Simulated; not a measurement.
Functionals compared on OH on the 1x1 (001) surface of C54 TiSi2 (cut with top plane 2 Si + Ti), one in a 1x1 cell, started at the site 'top Ti', in the program (plane waves, PAW). The structure was relaxed with PBE; the other rows are single points on it, each with its references at the same level. Cutoff 420 eV (500 eV for r2SCAN).

Host crystal: C54 TiSi2, a metal or without a clear band gap (PBE).

Set-up: 14 atoms, 6.4 Å thick at the start under the adsorbate (thin: gaps and levels are the slab's own); mesh 8x8x1; 0.1 eV smearing; dipole correction on; 6 atoms held, the rest relaxed; no symmetry held; spin-polarised, no spin-orbit, no U, no dispersion correction. The starting moment vanished. At the end it is bonded to Ti. In PBE it is, or lies within 0.03 eV of, the lowest of the starts that converged. These notes are the PBE run's. r2SCAN: The program's check for a lower electronic state was not made. Adsorption energies are against H2O(g) − ½ H2(g). A negative adsorption energy means that the adsorbate is more stable on the surface than in its reference. The rows end in different magnetic states.

| functional | adsorption energy (eV) | work function of the top face (eV) | change of the work function (eV) | magnetic moment of the cell (μB) | rough cost of the single point |
|---|---|---|---|---|---|
| PBE | -1.17 | 3.83 | 0.12 | 0.00 | – |
| RPBE | (withheld) | (withheld) | (withheld) | 0.00 | roughly 5 core-minutes |
| r2SCAN | -1.38 | 3.90 | 0.21 | 0.60 | around 30 core-minutes (rough) |

Problem. What belongs in the gaps?

Solution. 
- RPBE, adsorption energy (eV): -1.05
- RPBE, work function of the top face (eV): 3.76
- RPBE, change of the work function (eV): 0.18

The program is a code for electronic structure.
